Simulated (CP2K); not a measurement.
# Input and output of a self-consistent single point for BaZrS3 (Pnma, 20 atoms in the cell) (CP2K)

Level of theory: CP2K with PBE, GPW, DZVP-MOLOPT-SR-GTH basis, GTH-PBE potentials (GTH_POTENTIALS).

This input was run:

```
&GLOBAL
  PROJECT calc
  RUN_TYPE ENERGY_FORCE
  PRINT_LEVEL LOW
&END GLOBAL
&FORCE_EVAL
  METHOD Quickstep
  STRESS_TENSOR ANALYTICAL
  &DFT
    BASIS_SET_FILE_NAME BASIS_MOLOPT
    POTENTIAL_FILE_NAME GTH_POTENTIALS
    &QS
      METHOD GPW
      EPS_DEFAULT 1E-11
    &END QS
    &MGRID
      CUTOFF 500
      REL_CUTOFF 60
      NGRIDS 5
    &END MGRID
    &SCF
      SCF_GUESS ATOMIC
      EPS_SCF 1E-6
      MAX_SCF 100
      ADDED_MOS 26
      &DIAGONALIZATION
        ALGORITHM STANDARD
      &END DIAGONALIZATION
      &MIXING
        METHOD BROYDEN_MIXING
        ALPHA 0.4
        NBUFFER 10
      &END MIXING
    &END SCF
    &KPOINTS
      SCHEME MONKHORST-PACK 3 3 3
    &END KPOINTS
    &XC
      &XC_FUNCTIONAL PBE
      &END XC_FUNCTIONAL
    &END XC
    &PRINT
      &MO
        EIGENVALUES T
        OCCUPATION_NUMBERS T
        NDIGITS 8
        FILENAME mo
        &EACH
          QS_SCF 0
        &END EACH
        ADD_LAST NUMERIC
      &END MO
      &MULLIKEN OFF
      &END MULLIKEN
    &END PRINT
  &END DFT
  &SUBSYS
    &CELL
      A 7.06314500 0.00000000 0.00000000
      B 0.00000000 9.94140200 0.00000000
      C 0.00000000 0.00000000 6.99292400
      PERIODIC XYZ
    &END CELL
    &COORD
      Ba       0.30392713     2.48535050     0.06118809
      Ba       6.75921787     7.45605150     6.93173591
      Ba       3.22764537     7.45605150     3.55765009
      Ba       3.83549963     2.48535050     3.43527392
      Zr       0.00000000     0.00000000     3.49646200
      Zr       3.53157250     0.00000000     0.00000000
      Zr       3.53157250     4.97070100     0.00000000
      Zr       0.00000000     4.97070100     3.49646200
      S        7.02189623     2.48535050     3.92233107
      S        0.04124877     7.45605150     3.07059293
      S        3.57282127     7.45605150     0.42586907
      S        3.49032373     2.48535050     6.56705493
      S        1.50628630     9.62506659     5.50077388
      S        5.55685870     0.31633541     1.49215012
      S        2.02528620     0.31633541     2.00431188
      S        5.03785880     9.62506659     4.98861212
      S        5.03785880     5.28703641     4.98861212
      S        2.02528620     4.65436559     2.00431188
      S        5.55685870     4.65436559     1.49215012
      S        1.50628630     5.28703641     5.50077388
    &END COORD
    &KIND Ba
      BASIS_SET DZVP-MOLOPT-SR-GTH-q10
      POTENTIAL GTH-PBE-q10
    &END KIND
    &KIND Zr
      BASIS_SET DZVP-MOLOPT-SR-GTH-q12
      POTENTIAL GTH-PBE-q12
    &END KIND
    &KIND S
      BASIS_SET DZVP-MOLOPT-SR-GTH-q6
      POTENTIAL GTH-PBE-q6
    &END KIND
  &END SUBSYS
  &PRINT
    &FORCES ON
    &END FORCES
    &STRESS_TENSOR ON
    &END STRESS_TENSOR
  &END PRINT
&END FORCE_EVAL
```

Log, with long lists cut:

```
 GLOBAL| Method name                                                        CP2K
 GLOBAL| Project name                                                       calc
 GLOBAL| Run type                                                   ENERGY_FORCE

 TOTAL NUMBERS AND MAXIMUM NUMBERS

  Total number of            - Atomic kinds:                                   3
                             - Atoms:                                         20
                             - Shell sets:                                    20
                             - Shells:                                       116
                             - Primitive Cartesian functions:                100
                             - Cartesian basis functions:                    352
                             - Spherical basis functions:                    316

  Maximum angular momentum of- Orbital basis functions:                        3
                             - Local part of the GTH pseudopotential:          2
                             - Non-local part of the GTH pseudopotential:      4

 SCF PARAMETERS         Density guess:                                    ATOMIC
                        max_scf:                                             100
                        max_diis:                                              4
                        eps_scf:                                        1.00E-06
                        eps_diis:                                       1.00E-01
                        eps_eigval:                                     1.00E-05
                        level_shift [a.u.]:                             0.000000
                        added MOs                                        26    0
                        Mixing method:                            BROYDEN_MIXING
                                                charge density mixing in g-space
                        No outer SCF

 Extrapolation method: initial_guess

 Number of electrons:                                                        160
 Number of occupied orbitals:                                                 80
 Number of molecular orbitals:                                               106

 Number of orbital functions:                                                316
 Number of independent orbital functions:                                    316

 SCF WAVEFUNCTION OPTIMIZATION

  Step     Update method      Time    Convergence         Total energy    Change
     1 NoMix/Diag. 0.40E+00      -     1.85648941      -415.8284303793 -4.16E+02
     2 Broy./Diag. 0.40E+00      -     0.13170671      -413.7989566092  2.03E+00
     3 Broy./Diag. 0.40E+00      -     0.00893878      -414.0515344483 -2.53E-01
     4 Broy./Diag. 0.40E+00      -     0.01252501      -414.1896559830 -1.38E-01
     5 Broy./Diag. 0.40E+00      -     0.00106191      -414.3100230870 -1.20E-01
     6 Broy./Diag. 0.40E+00      -     0.00040772      -414.2543695716  5.57E-02
     7 Broy./Diag. 0.40E+00      -     0.00014320      -414.2533571049  1.01E-03
     8 Broy./Diag. 0.40E+00      -     0.00010494      -414.2562347766 -2.88E-03
     9 Broy./Diag. 0.40E+00      -     0.00003057      -414.2576607728 -1.43E-03
    10 Broy./Diag. 0.40E+00      -     0.00001190      -414.2573789781  2.82E-04
    11 Broy./Diag. 0.40E+00      -     0.00000550      -414.2573707743  8.20E-06
    12 Broy./Diag. 0.40E+00      -     0.00000040      -414.2573075137  6.33E-05

  *** SCF run converged in    12 steps ***

  Electronic density on regular grids:       -160.0000000001       -0.0000000001
  Core density on regular grids:              159.9999999983       -0.0000000017
  Total charge density on r-space grids:       -0.0000000017
  Total charge density g-space grids:          -0.0000000017

  Overlap energy of the core charge distribution:               0.00000000001265
  Self energy of the core charge distribution:               -844.82991832926211
  Core Hamiltonian energy:                                    182.86134768505201
  Hartree energy:                                             314.02229579165191
  Exchange-correlation energy:                                -66.31103266120199

  Total energy:                                              -414.25730751374755

 ENERGY| Total FORCE_EVAL ( QS ) energy [hartree]           -414.257311975832067

 FORCES| Atomic forces [hartree/bohr]
 FORCES|   Atom     x               y               z               |f|
 FORCES|      1 -3.90737369E-04  7.46909137E-06 -3.20244259E-05   3.92118659E-04
 FORCES|      2  3.90733749E-04 -7.46647363E-06  3.20280608E-05   3.92115298E-04
 FORCES|      3  3.90728850E-04 -7.46848481E-06 -3.20358745E-05   3.92111094E-04
 FORCES|      4 -3.90733815E-04  7.46468020E-06  3.20372569E-05   3.92116082E-04
 FORCES|      5 -4.50005595E-09  1.61740428E-09 -4.78438575E-09   6.76438076E-09
 FORCES|      6 -6.06718744E-09 -2.90823378E-09  2.22414024E-09   7.08628160E-09
 FORCES|      7 -7.43581208E-09  3.38394000E-09  3.69658575E-09   8.96700047E-09
 FORCES|      8 -2.69266895E-09  6.35267905E-09  6.51248385E-09   9.48785767E-09
 FORCES|      9  1.05315845E-03  2.01709427E-07  4.32681541E-05   1.05404691E-03
 FORCES|     10 -1.05315320E-03 -1.98857659E-07 -4.32711887E-05   1.05404179E-03
 FORCES|     11 -1.05314207E-03 -2.09869583E-07  4.32758745E-05   1.05403086E-03
 FORCES|     12  1.05315300E-03  2.07562551E-07 -4.32850025E-05   1.05404216E-03
 FORCES|     13 -1.36870554E-04 -2.45408728E-04  1.72327803E-04   3.29629890E-04
 FORCES|     14  1.36869627E-04  2.45399364E-04 -1.72324199E-04   3.29620649E-04
 FORCES|     15  1.36865064E-04  2.45413508E-04  1.72326829E-04   3.29630659E-04
 FORCES|     16 -1.36860926E-04 -2.45415234E-04 -1.72324498E-04   3.29629007E-04
 FORCES|     17 -1.36888064E-04  2.45777779E-04 -1.72325941E-04   3.29911032E-04
 FORCES|     18  1.36893114E-04 -2.45775482E-04  1.72319604E-04   3.29908106E-04
 FORCES|     19  1.36887444E-04 -2.45766847E-04 -1.72319991E-04   3.29899523E-04
 FORCES|     20 -1.36882571E-04  2.45767836E-04  1.72319893E-04   3.29898186E-04
 FORCES| Sum     3.65764741E-11 -2.42514071E-13  3.24275624E-12
 FORCES| Total atomic force                                       3.67207399E-11

 STRESS| Analytical stress tensor [bar]
 STRESS|                        x                   y                   z
 STRESS|      x        2.62073628626E+04   4.46874667492E-01  -2.34936006988E-02
 STRESS|      y        4.46874667492E-01   2.59519555906E+04   1.16216938895E-02
 STRESS|      z       -2.34936006988E-02   1.16216938895E-02   2.62739601488E+04
 STRESS| 1/3 Trace                                             2.61444262007E+04
```

The run converged in 12 iterations.

The starting cell comes from a database of computed structures (which also holds hypothetical and non-ambient phases and stackings), without a prior relaxation at this level. Its lattice was rescaled by a random factor within 2.5 % of one. Values carry the incompleteness of an atom-centred basis.

Cost on one core of a shared machine: roughly 70 s.
